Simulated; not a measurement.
Step 1 of the relaxation of O interstitial in zinc-blende BN, charge +1: positions (Å) and forces (eV/Å). Method: PBE, PAW (plane waves to 420 eV). 2×2×2 shifted k-points, spin-polarised from a moment of 1 μB. The relaxation began from the geometry relaxed at the charge before, with small random moves. Other starts of this defect can end lower.

```
65
Lattice="7.2497 0.0000 0.0000 0.0000 0.0000 -7.2497 0.0000 7.2497 0.0000" Properties=species:S:1:pos:R:3:forces:R:3 pbc="T T T"
B      0.0709     0.0060     0.0228   -0.9015    0.0476    0.0772
B     -0.0500     2.0317    -1.6990   -0.1895    1.4563   -0.1977
B      1.8459     1.8522     0.0202   -0.6103   -0.6630    0.2877
B      1.8996    -0.1829    -1.7350    0.3451   -0.2933    1.2611
N      0.9205     2.8455    -0.8117    0.2575   -1.4512   -0.8198
N      0.9364     0.2994    -2.6722   -0.9378    0.9090   -1.1598
N      2.6903     0.8809    -0.9089    0.4284    1.0283   -0.5551
N      2.7779     2.8358    -2.6972    0.4421   -0.7490   -0.6463
B     -0.0059     3.6407     0.0633    0.4040    1.2468    0.4860
B      0.0071     5.4205    -1.7774   -0.2050   -0.4648    0.4547
B      1.8406     5.4277     0.0453    0.4875   -0.3342    0.3736
B      1.8858     3.6825    -1.7939   -1.0292    0.8082    0.5678
N      0.9589     6.2864    -0.8027   -1.1791   -0.2932   -1.4584
N      0.9027     4.5696    -2.7153    0.6492   -0.6570    0.4706
N      2.7934     4.5376    -0.8740   -1.0304    0.5634    0.0642
N      2.7683     6.2813    -2.6990    1.0755    0.0585   -0.0815
B     -0.0391    -0.1533    -3.6681   -0.2567   -1.0503   -0.3977
B      0.0367     1.8229    -5.4146   -0.1876    0.0021   -0.4290
B      1.8758     2.0717    -3.6643    2.0309    0.2368   -1.4397
B      1.8140     0.0125    -5.4073    0.3982   -0.1010   -0.2628
N      0.9627     2.8214    -4.6022   -1.4237   -0.9008    1.1644
N      0.9202     0.8868    -6.3210    0.5849    1.7662    0.2110
N      2.7297     0.9359    -4.4552   -1.2838    0.3928   -0.5827
N      2.7765     2.7317    -6.3211   -1.0667   -0.1275   -0.3252
B     -0.0315     3.6851    -3.6423    0.8844    0.0941    0.1604
B      0.0204     5.4348    -5.4554   -0.4686   -0.2196    0.0694
B      1.8590     5.4206    -3.6271   -0.6004   -0.3712   -0.1629
B      1.8373     3.6703    -5.4549    0.6512    0.1394    0.0418
N      0.9147     6.2733    -4.5811    0.6607    0.8911    0.8989
N      0.9417     4.5557    -6.2968   -0.4158   -0.3302   -1.1951
N      2.7473     4.5235    -4.5087    0.3218    1.0331   -0.9999
N      2.7292     6.3799    -6.3509    0.3262   -0.8303    1.3212
B      3.6238    -0.0111    -0.0022    0.5529    0.8488    0.8266
B      3.6088     1.8254    -1.7940    0.5993    0.0754   -0.4711
B      5.4617     1.8315     0.0109   -0.6038   -0.0339    0.2877
B      5.4644     0.0117    -1.8177   -0.3441    0.4545    0.1869
N      4.5234     2.7065    -0.9073    0.4640    0.4825    0.8450
N      4.5386     0.9384    -2.7314    0.3875   -0.4076    1.3554
N      6.4163     0.9762    -0.9233    0.0775   -1.4547   -0.1691
N      6.3026     2.7939    -2.7231    0.6970    0.0212    1.0764
B      3.6448     3.6497     0.0514    0.7700   -0.5405   -0.8970
B      3.6819     5.4252    -1.7939    0.2513   -0.0162    0.0531
B      5.4594     5.4647     0.0207   -0.1687    0.0669    0.4428
B      5.4202     3.6636    -1.7877   -0.1532   -0.4074   -0.1763
N      4.5575     6.3924    -0.8613    0.3202   -0.9622   -1.5254
N      4.5634     4.5277    -2.7334   -0.2432    0.9676    1.0307
N      6.3382     4.5316    -0.8377    0.1860    0.3570   -1.3111
N      6.3059     6.2713    -2.7151    0.3130    0.8629    0.7898
B      3.6467     0.0439    -3.5816   -0.0407   -0.8982   -0.5979
B      3.6472     1.8334    -5.4205    0.4476   -0.3094    0.2452
B      5.4678     1.8279    -3.5936   -0.7306    0.1450   -0.5223
B      5.4652     0.0218    -5.4136   -0.3355   -0.7078   -0.4527
N      4.5358     2.7509    -4.5091    0.9987   -1.0473   -0.6404
N      4.5643     0.8890    -6.3203   -0.4930    1.1031   -0.3739
N      6.3787     0.8880    -4.5080    0.7526    0.9912    1.0694
N      6.3352     2.7467    -6.3043    0.7790   -1.1203   -0.2980
B      3.6905     3.6679    -3.6502   -0.5862   -0.0683    1.1444
B      3.6470     5.4612    -5.4289   -0.0290    0.1084    0.0538
B      5.4287     5.4277    -3.6161   -0.2002   -0.1144   -0.5205
B      5.4527     3.6290    -5.4240   -0.4342    0.5333    0.1833
N      4.5425     6.3639    -4.5161   -0.0584    0.0818    0.1370
N      4.5578     4.5467    -6.3298   -0.2277    0.2829    0.3283
N      6.3426     4.5461    -4.5316   -0.0469    0.2487   -0.3821
N      6.3673     6.3672    -6.3354    0.1379   -0.1003   -0.0740
O      0.9574     1.6078    -2.7073   -1.2009   -1.2800    1.1598
```

The cell's energy here lies 1.06 eV above the relaxed end, reached after 7 steps.
